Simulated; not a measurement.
## W: transverse stress against strain

W (bcc, Im-3m, 16.136 Å³/atom at rest, cube axes along x, y and z) under a strain ε along a cube axis (axis z), the other axes held. PBE in a plane-wave DFT program (PAW, default set), 420 eV, 29×29×29 Γ-centred mesh, Fermi-Dirac smearing 0.10 eV; ions are relaxed within the symmetry of each cell. Stress is positive for a compressed cell.

Here s stands for strain and y for stress xx.

| strain (%) | stress xx (GPa) |
|---|---|
| -3.00 | ? |
| -1.50 | 3.12 |
| -1.00 | 2.05 |
| -0.50 | 1.01 |
| 0.00 | 0.00 |
| 0.50 | -0.98 |
| 1.00 | -1.94 |
| 1.50 | -2.88 |

Question: Fit y against s with a straight line, and predict the withheld value at s = -3.00.

Answer: Means: s 0, y 0.054. About the means, the sum of products is -13.985 and the sum of squares of s is 7.0000; the slope is their ratio. Least squares gives y = 0.054 - 1.9979·s. Residuals (row less fit): 0.069, -0.002, -0.043, -0.054, -0.035, 0.004, 0.063; standard error 0.054 (degrees of freedom: 5). The slope gives the elastic constant C12 = 200 ± 2 GPa. At the withheld row, y = 0.054 - 1.9979 × (-3.0) = 6.048 GPa. The calculation gives 6.50 GPa, 0.452 GPa above the prediction (4.8 % of the range of y in the table). The row lies outside the fitted rows, so this is an extrapolation. From the scatter of the fitted rows alone, a prediction at this place has a standard error of 0.085 GPa, so the miss is 5.3 times that.

One order more, fitted to all 13 runs of the series, follows each within 0.01, so the miss is the next term of a smooth law. In a metal these values are sensitive to mesh and smearing; energies are taken to zero smearing, stresses follow the free energy. Rows are the converged runs of the series near zero and its far end; series whose fitted rows scatter by over a few per cent of the range, as at a crossing or softening among them, aren't shown in this form. Most that stay on the fit to the last digits aren't either.
